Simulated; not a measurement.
```
CELL_PARAMETERS angstrom
      3.15936     0.00000     0.00000
     -1.57968     2.73608     0.00000
      0.00000     0.00000    27.36000
ATOMIC_POSITIONS crystal
  S  0.66667 0.33333 0.33223
  W  0.33333 0.66667 0.38983
  S  0.66667 0.33333 0.44730
  S  0.00000 0.00000 0.55343
  Mo 0.66667 0.33333 0.61056
  S  0.00000 0.00000 0.66775
```

Values marked by level come from PBE+D3(BJ) (plane waves to 420 eV, PAW); PBE+D3(BJ) with spin-orbit coupling (plane waves to 420 eV, PAW); HSE06 (plane waves to 420 eV, PAW). Geometries and values that name no level are of the first. Values not marked SOC have no spin–orbit coupling; the runs are not spin-polarised. Its k-point mesh 12×12×1, Fermi–Dirac width 0.01 eV. HSE06 ran on meshes of its own (9×9×1); its edges and gaps are taken over the mesh and over extra points off it, mostly where PBE has its edges. A dipole correction is on.

**Question.** Name the layers and their stacking, and give its binding, gap and band alignment.

**Answer.** MoS2 (1×1) on WS2 (1×1), started at parallel, shifted by (1/3,2/3) (WS2 trigonal-prismatic (1H); MoS2 trigonal-prismatic (1H); facing atoms over hollows or bridges; layers strained to one cell).
The step of the vacuum level across the stack (top less bottom) is -0.04 eV. The in-plane strain of MoS2 against the same sheet relaxed alone is +0.2 % and the interaction energy of the frozen layers is -32.3 meV/Å². The interaction energy without the D3 term at this geometry is +8.3 meV/Å² and the PBE gap over the mesh and listed points off it comes out as 1.09 eV, indirect (lowest direct gap 1.47 eV). The valence and conduction edges under the vacuum level of the lower face comes out as 5.31 and 4.22 eV. The HSE06 gap at the same geometry is 1.55 eV. The PBE+SOC gap at the same geometry comes out as 1.08 eV and the valence and conduction offsets, upper less lower, from the shift of the potential inside the sheets is -0.27 and -0.43 eV. The pair of offsets from the separate layers' vacuum levels is -0.24 and -0.40 eV. The alignment is type II (staggered).
